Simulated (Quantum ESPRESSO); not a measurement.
**How a calculation on GaN (P6_3mc, 8 atoms in the cell) responds to its settings**

```yaml
crystal:
  lattice:
    - [3.24664, 0.00000, 0.00000]
    - [-1.62332, 2.81167, 0.00000]
    - [0.00000, 0.00000, 10.62867]
  atoms:
    - { symbol: Ga, position: [0.00000, 0.00000, 0.00000] }
    - { symbol: Ga, position: [0.00000, 0.00000, 0.50000] }
    - { symbol: Ga, position: [0.66667, 0.33333, 0.75018] }
    - { symbol: Ga, position: [0.33333, 0.66667, 0.25018] }
    - { symbol: N, position: [0.00000, 0.00000, 0.81216] }
    - { symbol: N, position: [0.00000, 0.00000, 0.31216] }
    - { symbol: N, position: [0.66667, 0.33333, 0.56329] }
    - { symbol: N, position: [0.33333, 0.66667, 0.06329] }
```

Base run A: PBEsol, PseudoDojo standard norm-conserving (PBESOL) pseudopotentials (Quantum ESPRESSO 7.5), self-consistent single point.

Its settings: ecutwfc = 85 Ry; occupations = smearing; smearing = cold; degauss = 0.0073499 Ry; potentials = {Ga: Ga.upf, N: N.upf}; K_POINTS = automatic 6 6 2 0 0 0; conv_thr = 1e-10 Ry.

The starting cell was generated: these elements placed on a structure prototype, without a prior relaxation; it need not be a known phase or ordering of this composition. Its lattice was rescaled by a random factor within 2.5 % of one. In the base run, with a pressure of about -10 GPa the cell is away from its equilibrium volume at this level.

Run A gave: pressure (GPa) -10.38; largest force (eV/Å) 0.175; gap on the mesh (eV) 1.387.

Runs:
- B: input_dft: default → rpbe; potentials: PseudoDojo standard norm-conserving (PBE) [RPBE]
- C: input_dft: default → revpbe; potentials: PseudoDojo standard norm-conserving (PBE) [revPBE]
- D: input_dft: default → blyp; potentials: PseudoDojo standard norm-conserving (PBE) [BLYP]
- E: input_dft: default → wc; potentials: PseudoDojo standard norm-conserving (PBE) [Wu-Cohen GGA]
- F: input_dft: default → pw91; potentials: PseudoDojo standard norm-conserving (PBE) [PW91]
- G: input_dft: default → vdw-df2; potentials: PseudoDojo standard norm-conserving (PBE) [vdW-DF2]
- H: input_dft: default → vdw-df-cx; potentials: PseudoDojo standard norm-conserving (PBE) [vdW-DF-cx]
- I: input_dft: default → rvv10; potentials: PseudoDojo standard norm-conserving (PBE) [rVV10]

Q: What does run C change against A?

A: The pressure goes from -10.38 to -2.14 GPa, the largest force hardly changes (0.175 to 0.177 eV/Å) and the gap on the mesh goes from 1.387 to 1.527 eV.

Q: What does run B change against A?

A: The pressure goes from -10.38 to -1.19 GPa, the largest force hardly changes (0.175 to 0.177 eV/Å) and the gap on the mesh goes from 1.387 to 1.558 eV.

Q: What does run F change against A?

A: The pressure goes from -10.38 to -5.17 GPa, the largest force stays at 0.175 eV/Å and the gap on the mesh goes from 1.387 to 1.423 eV.

| run | pressure (GPa) | largest force (eV/Å) | gap on the mesh (eV) |
|---|---|---|---|
| A | -10.38 | 0.175 | 1.387 |
| B | -1.19 | 0.177 | 1.558 |
| C | -2.14 | 0.177 | 1.527 |
| D | 0.44 | 0.180 | 1.472 |
| E | -9.60 | 0.175 | 1.319 |
| F | -5.17 | 0.175 | 1.423 |
| G | 3.18 | 0.176 | 1.390 |
| H | -9.25 | 0.173 | 1.367 |
| I | -2.52 | 0.176 | 1.332 |
